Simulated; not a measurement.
Partial pair distribution functions of a relaxed model of amorphous Sb22Se33, broadened by 0.06 Å; density 5.16 g/cm³. Calculation: PBE, scalar-relativistic without spin-orbit coupling, PAW (unnamed code default set, large-core Se) (plane waves to 420 eV).

The cell was made by melting and quenching with the CHGNet potential and then relaxed with DFT. The hot cell started wider than the set density and was brought back towards it in steps. It is the lowest in DFT energy of 4 quenches. It is a model cell: composition and starting density were chosen by hand, and all elements were melted together. No dispersion term was used. A short ab initio anneal came between quench and relaxation. Its density started from a set value of 5.16 and ended at 5.16 g/cm³. The simulated quench (nominally 28 K/ps over its main leg) is rapid and tends to freeze in more defects than a deposited or slowly cooled glass has. One small periodic cell is one sample of the glass; other quenches scatter about these values. The volume was held where the preparation left it and the shape relaxed, at a PBE pressure of 1.0 GPa. Stress components on the final sampling reach 1.0 GPa.

| r (Å) | g Sb-Se | g Sb-Sb | g Se-Se |
|---|---|---|---|
| 2.25 | 0.00 | 0.00 | 0.01 |
| 2.35 | 0.00 | 0.00 | 0.16 |
| 2.45 | 0.11 | 0.00 | 0.24 |
| 2.55 | 2.60 | 0.00 | 0.02 |
| 2.65 | 7.27 | 0.00 | 0.00 |
| 2.75 | 4.62 | 0.00 | 0.00 |
| 2.85 | 2.39 | 0.09 | 0.00 |
| 2.95 | 1.50 | 0.42 | 0.00 |
| 3.05 | 0.98 | 0.13 | 0.00 |
| 3.15 | 1.30 | 0.00 | 0.09 |
| 3.25 | 1.44 | 0.07 | 0.36 |
| 3.35 | 1.07 | 0.57 | 0.77 |
| 3.45 | 0.86 | 0.56 | 1.13 |
| 3.55 | 0.88 | 0.24 | 1.74 |
| 3.65 | 0.56 | 0.48 | 1.97 |
| 3.75 | 0.74 | 1.25 | 2.98 |
| 3.85 | 0.87 | 1.24 | 2.43 |
| 3.95 | 0.70 | 1.86 | 2.11 |
| 4.05 | 0.72 | 3.13 | 2.57 |
| 4.15 | 0.72 | 2.73 | 2.56 |
| 4.25 | 0.55 | 1.27 | 1.40 |
| 4.35 | 0.44 | 1.54 | 1.08 |
| 4.45 | 0.38 | 1.85 | 0.89 |
| 4.55 | 0.51 | 1.39 | 0.60 |
| 4.65 | 0.49 | 0.64 | 0.52 |
| 4.75 | 0.55 | 0.64 | 0.36 |
| 4.85 | 0.52 | 1.27 | 0.59 |
| 4.95 | 0.79 | 1.13 | 0.63 |
| 5.05 | 0.95 | 1.11 | 0.64 |
| 5.15 | 1.05 | 1.53 | 0.61 |
| 5.25 | 0.74 | 1.06 | 0.48 |
| 5.35 | 1.04 | 0.94 | 0.63 |
| 5.45 | 0.91 | 1.00 | 0.86 |
| 5.55 | 0.83 | 0.79 | 0.71 |
| 5.65 | 1.15 | 0.53 | 1.02 |
| 5.75 | 1.10 | 0.77 | 1.53 |

Within 3.04 Å each Sb has 3.41 Se neighbours on average.
